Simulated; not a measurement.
# Unnamed-code run on CsBr (Pm-3m, 2 atoms in the cell): self-consistent single point

Level of theory: PBE, PAW files (plane waves; the unnamed code).

The input file:

Unnamed-code input:
```yaml
# CsBr
crystal:
  lattice:
    - [4.433328, 0.000000, 0.000000]
    - [0.000000, 4.433328, 0.000000]
    - [0.000000, 0.000000, 4.433328]
  atoms:
    - { symbol: Cs, position: [0.000000, 0.000000, 0.000000] }
    - { symbol: Br, position: [0.500000, 0.500000, 0.500000] }
basis:
  ecutwfc: 420.0
kpoints:
  mp_grid: { grid: [8, 8, 8] }
hamiltonian:
  xc: pbe
  pseudopotentials: { paw: { folder: ./paw }, kind: paw }
scf:
  occupations: { method: gaussian, width: 0.01 }
output:
  forces: true
  eigenvalues: true
  stress: true
```

Log, with long lists cut:

```
WARN dft: RAYON_NUM_THREADS=1 ignored (pool sized by the plan → 1); use --threads N
Pseudopotentials: kind: paw
Pseudopotential: Cs, paw, valence charge 9
Pseudopotential: Br, paw, valence charge 7
Crystal: 2 atoms, lattice volume = 87.134 Å³
Basis set: ecut = 420 eV, 1743 PW (Γ), exchange–correlation on 60×60×60 points (8 copies of the dense FFT grid, shifted against one another)
Bands: 12, of which v1, the nominal top of the filled ones, is band 8 counted from 1 (7 counted from 0)
Symmetry: 48 space group operations
Space group: Pm-3m (ITA 221), of the structure as read, at distance tolerance 4.4e-5 Å
k-points: 35 of 512
Initial density: superposition of atomic densities (chi_scale 0.1, normalization cell, long waves kept (reshape's long-wave potential 0.00 eV rms))
Initial wavefunctions: pseudopotential atomic-orbital guess
Eigensolver: davidson
Functional: x = pbe(κ = 0.804, μ = 0.2195149727645171), c = pbe(β = 0.06672455060314922)
SCF iter   1: F=—  HF=-8458.074891 eV  |F-HF|=—  |Δ(HF+E_count)|=         —  Δρ=2.65e-2  dr2=1.20e0  ethr=3.10e-3  ⟨swp⟩=7.9  Hψ=3022  notcnv=0
all-band conjugate gradients solve this SCF's bands
preconditioner: auto → Resta (q_TF=auto, 2.057 Å⁻¹)
SCF iter   2: F=—  HF=-8457.678421 eV  |F-HF|=—  |Δ(HF+E_count)|=   3.96e-1  Δρ=8.77e-3  dr2=1.35e-1  ethr=3.10e-3  ⟨swp⟩=3.7  Hψ=1128  notcnv=0
SCF iter   3: F=—  HF=-8457.633764 eV  |F-HF|=—  |Δ(HF+E_count)|=   4.47e-2  Δρ=2.84e-3  dr2=1.16e-2  ethr=8.47e-4  ⟨swp⟩=3.6  Hψ=910  notcnv=0
SCF iter   4: F=—  HF=-8457.635232 eV  |F-HF|=—  |Δ(HF+E_count)|=   1.47e-3  Δρ=5.56e-4  dr2=3.79e-4  ethr=7.27e-5  ⟨swp⟩=2.6  Hψ=1041  notcnv=0
SCF iter   5: F=—  HF=-8457.635663 eV  |F-HF|=—  |Δ(HF+E_count)|=   4.31e-4  Δρ=1.23e-4  dr2=1.91e-5  ethr=2.37e-6  ⟨swp⟩=2.0  Hψ=806  notcnv=0
SCF iter   6: F=—  HF=-8457.635665 eV  |F-HF|=—  |Δ(HF+E_count)|=   1.17e-6  Δρ=1.70e-5  dr2=2.26e-7  ethr=1.19e-7  ⟨swp⟩=2.1  Hψ=746  notcnv=0
SCF iter   7: F=-8457.635665 eV  HF=-8457.635665 eV  |F-HF|=8.38e-9  |Δ(HF+E_count)|=   4.57e-7  Δρ=2.85e-6  dr2=6.94e-9  ethr=6.25e-10  ⟨swp⟩=6.3  Hψ=2426  notcnv=0
SCF 1 converged in 7 iterations: F = -8457.635665 eV  dr2 = 6.94e-9
SCF converged after 7 iterations
Free energy (F): -8457.635665 eV
Harris-Foulkes:  -8457.635665 eV  (|F-HF|=8.38e-9)
Internal energy: -8457.635665 eV  (E = F + TS)
E sigma→0 (E₀):  -8457.635665 eV
Fermi energy:    4.413605 eV
--- Per-component energies (eV) ---
  E_band       = -69.898533
  E_kinetic    = 275.792120
  E_local      = -426.261526  (includes V_loc(G=0)·N_el)
  E_nonlocal   = 74.080999
  E_hartree    = 133.169789
  E_xc         = -377.313277
  E_vxc        = -247.567578  (∫ρ·V_xc dr)
  E_paw        = -7373.987782  (= ΣΔE_a)
  E_vpaw       = -12.281688  (= ΣTr[D̂ρ^β])
  E_aug_tail   = -0.000004  (compensation charges beyond the density's cutoff)
  E_ewald      = -763.115984
  E_smearing   = -0.000000  (= −TS)
  E_closure    = 0.000000  (closes the sum)
  Σ components = -8457.635665   (vs F -8457.635665, Δ=0.00e0)
--- Forces (eV/Å), atoms counted from 1 ---
  atom   1  Cs    -0.00000000     0.00000000     0.00000000
  atom   2  Br     0.00000000     0.00000000     0.00000000
  max |Σ_I F_I| component: 7.40e-31 eV/Å
--- Stress (GPa, compression-positive) ---
       -0.336128      -0.000000       0.000000
        0.000000      -0.336128      -0.000000
        0.000000       0.000000      -0.336128
  P = ⅓ Tr σ = -0.3361 GPa (-3.361 kbar)
  The stress holds the Pulay correction. Without it, at fixed plane waves, as pw.x and ABINIT print it: P = -0.3384 GPa
--- Band table (eV; the first three rows and the last of 35) ---
  k-point 0: bands = ["-17.5974", "-9.9217", "-4.2284", "-4.2284", "-4.2284", "2.3111", "2.3111", "2.3111", "6.4876", "7.3305", "7.3305", "11.1358"]
  k-point 1: bands = ["-17.5924", "-9.9214", "-4.2784", "-4.2181", "-4.2181", "2.1040", "2.2920", "2.2920", "6.8301", "7.4205", "7.6273", "11.0362"]
  k-point 2: bands = ["-17.5803", "-9.9211", "-4.3935", "-4.1929", "-4.1929", "1.6839", "2.2449", "2.2449", "7.6601", "7.6751", "8.3893", "10.8789"]
  k-point 34: bands = ["-17.5039", "-9.7838", "-4.5414", "-4.5414", "-4.5414", "1.3727", "1.3727", "1.3727", "10.1994", "10.1994", "10.1994", "11.0034"]
```

The run converged in 7 iterations.

The starting cell comes from a database of computed structures (which also holds hypothetical and non-ambient phases and stackings), without a prior relaxation at this level. Its lattice was rescaled by a random factor within 2.5 % of one. The unnamed code's pressure includes its estimate of the finite-basis (Pulay) stress.
